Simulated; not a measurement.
```
CELL_PARAMETERS angstrom
      3.84922     0.00000     0.00000
     -1.92461     3.33352     0.00000
      0.00000     0.00000    50.16571
ATOMIC_POSITIONS crystal
  Zn 0.00000 0.00000 0.00055
  S  0.00000 0.00000 0.04728
  Zn 0.33333 0.66667 0.06301
  S  0.33333 0.66667 0.10995
  Zn 0.66667 0.33333 0.12563
  S  0.66667 0.33333 0.17258
  Zn 0.00000 0.00000 0.18828
  S  0.00000 0.00000 0.23528
  Zn 0.33333 0.66667 0.25100
  Se 0.33333 0.66667 0.30027
  Zn 0.66667 0.33333 0.31930
  Se 0.66667 0.33333 0.36837
  Zn 0.00000 0.00000 0.38740
  Se 0.00000 0.00000 0.43648
  Zn 0.33333 0.66667 0.45552
  Se 0.33333 0.66667 0.50460
  Zn 0.66667 0.33333 0.52364
  Se 0.66667 0.33333 0.57272
  Zn 0.00000 0.00000 0.59176
  Se 0.00000 0.00000 0.64084
  Zn 0.33333 0.66667 0.65988
  Se 0.33333 0.66667 0.70896
  Zn 0.66667 0.33333 0.72801
  Se 0.66667 0.33333 0.77709
  Zn 0.00000 0.00000 0.79613
  Se 0.00000 0.00000 0.84521
  Zn 0.33333 0.66667 0.86426
  Se 0.33333 0.66667 0.91334
  Zn 0.66667 0.33333 0.93238
  Se 0.66667 0.33333 0.98143
```

Values marked by level come from PBE (plane waves to 420 eV, PAW); HSE06 (plane waves to 420 eV, PAW). Geometries and values that name no level are of the first. Scalar-relativistic, without spin–orbit coupling; PBE gaps are too small against experiment. Its k-point mesh 9×9×1, Fermi–Dirac width 0.01 eV. HSE06 ran on meshes of its own (6×6×2); its edges and gaps are taken over the mesh and over extra points off it, mostly where PBE has its edges.

Problem. This cell holds two materials in layers. Name them, and give its gap and the valence-band offset between them.

Solution. A (111) superlattice of 4 double layers of ZnS and 11 of ZnSe (both in the zinc blende type), in-plane lattice that of ZnS; the cell holds Zn15S4Se11. Offsets are the edge of ZnSe less that of ZnS.
- strain of bulk ZnSe held on this lattice, in plane and along the normal: -5.04 %, then +3.24 %
- PBE gap of the superlattice over the mesh and listed points off it: 1.12 eV
- valence offset, ZnSe less ZnS (PBE): +0.86 eV
- valence offset, ZnSe less ZnS (HSE06 edges on the PBE line-up): +0.96 eV
